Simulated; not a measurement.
A computed series for Be2C: pressure series

Base system: Be2C (space group Fm-3m, No. 225; a = 4.311 Å).

Cell and atoms are relaxed at each pressure.

All numbers come from PBEsol (PAW; 420 eV plane waves; spin-orbit coupling left out).

Notes on the quantities. enthalpy: H = E + PV relative to the base's energy.

```csv
change,enthalpy,band gap,width of the top valence band,volume per atom
base,–,1.08 eV,5.96 eV,6.67 Å³
pressure −2 GPa,-0.08 eV/atom,1.07 eV,5.93 eV,6.74 Å³
pressure 0.9 GPa,+0.04 eV/atom,1.08 eV,5.98 eV,6.65 Å³
pressure 2.1 GPa,+0.09 eV/atom,1.08 eV,6.00 eV,6.61 Å³
pressure 4.5 GPa,+0.19 eV/atom,1.09 eV,6.04 eV,6.54 Å³
pressure 9 GPa,+0.37 eV/atom,1.09 eV,6.12 eV,6.41 Å³
pressure 15 GPa,+0.60 eV/atom,1.10 eV,6.21 eV,6.25 Å³
pressure 22.5 GPa,+0.89 eV/atom,1.12 eV,6.32 eV,6.08 Å³
pressure 30 GPa,+1.17 eV/atom,1.13 eV,6.42 eV,5.93 Å³
```

Load acts through the strain it causes; cell and atoms are relaxed under it. Stability against distortions was not tested. Competing high-pressure phases were not computed.
